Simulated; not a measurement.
Starting structure for a constructed model of the (111)A surface of zinc-blende ZnS, Zn-terminated, 2x2 S adatom at T4 (bottom of the slab: 2 H on 4 bottom sites).

```
CELL_PARAMETERS angstrom
      7.69839     0.00000     0.00000
     -3.84919     6.66700     0.00000
      0.00000     0.00000    29.50000
ATOMIC_POSITIONS crystal
  S  0.00000 0.00000 0.32697
  S  0.50000 0.00000 0.32697
  S  0.00000 0.50000 0.32697
  S  0.50000 0.50000 0.32697
  Zn 0.33333 0.16667 0.35361
  Zn 0.83333 0.16667 0.35361
  Zn 0.33333 0.66667 0.35361
  Zn 0.83333 0.66667 0.35361
  S  0.33333 0.16667 0.43351
  S  0.83333 0.16667 0.43351
  S  0.33333 0.66667 0.43351
  S  0.83333 0.66667 0.43351
  Zn 0.16667 0.33333 0.46015
  Zn 0.66667 0.33333 0.46015
  Zn 0.16667 0.83333 0.46015
  Zn 0.66667 0.83333 0.46015
  S  0.16667 0.33333 0.54005
  S  0.66667 0.33333 0.54005
  S  0.16667 0.83333 0.54005
  S  0.66667 0.83333 0.54005
  Zn 0.00000 0.00000 0.56668
  Zn 0.50000 0.00000 0.56668
  Zn 0.00000 0.50000 0.56668
  Zn 0.50000 0.50000 0.56668
  S  0.00000 0.00000 0.64659
  S  0.50000 0.00000 0.64659
  S  0.00000 0.50000 0.64659
  S  0.50000 0.50000 0.64659
  Zn 0.33333 0.16667 0.67322
  Zn 0.83333 0.16667 0.67322
  Zn 0.33333 0.66667 0.67322
  Zn 0.83333 0.66667 0.67322
  H  0.00000 0.00000 0.27884
  H  0.50000 0.50000 0.27884
  S  0.50000 0.00000 0.72116
```

These are PBE (plane waves to 420 eV, PAW) values and carry that method's errors.

Set-up: 35 atoms, 13.0 Å thick at the start with caps and adatoms (thin: gaps and levels are the slab's own); mesh 3x3x1; 0.025 eV smearing; dipole correction on; 8 atoms held, the rest relaxed; start symmetry kept, larger cells not searched; no spin, no spin-orbit, no U. Held atoms (counted from 1): 9, 10, 11, 12, 13, 14, 15, 16.

Question: Which atoms move most when this structure relaxes, how far, and what energy is gained?

Answer: the energy falls by 4.20 eV; 1 S–S bonds broke. In PBE it lies 0.05 eV a 1x1 cell over the lowest computed structure of the same composition (2x2 S adatom at H3). Moves over a fifth of the largest (Å, atoms counted from 1):

```csv
atom,Δx,Δy,Δz
S26,0.00,0.00,-0.57
Zn22,0.00,0.00,-0.44
Zn29,0.35,-0.20,0.12
Zn30,-0.34,-0.20,0.12
Zn31,0.00,0.39,0.12
Zn32,0.00,0.00,-0.37
S35,0.00,0.00,0.31
H33,0.05,-0.02,0.26
H34,0.04,-0.03,0.26
S25,0.00,0.06,0.24
S27,0.06,-0.03,0.24
S28,-0.05,-0.03,0.24
Zn6,-0.18,0.11,-0.02
Zn7,-0.19,0.10,-0.02
Zn8,0.17,-0.10,0.03
S1,-0.01,0.01,0.19
S4,-0.01,0.01,0.19
Zn5,0.17,-0.10,0.01
S3,0.02,-0.01,-0.18
S2,0.02,-0.01,-0.17
Zn21,0.00,0.03,0.15
Zn23,0.03,-0.02,0.14
Zn24,-0.03,-0.02,0.15
```

Path of the relaxation:

```json
[
 {"step": "1", "E − E_final (eV)": "4.202"},
 {"step": "2", "E − E_final (eV)": "2.600"},
 {"step": "3", "E − E_final (eV)": "1.062"},
 {"step": "4", "E − E_final (eV)": "0.302"},
 {"step": "6", "E − E_final (eV)": "0.035"},
 {"step": "7", "E − E_final (eV)": "0.007"},
 {"step": "9", "E − E_final (eV)": "0.000"},
 {"step": "10", "E − E_final (eV)": "0.000"}
]
```
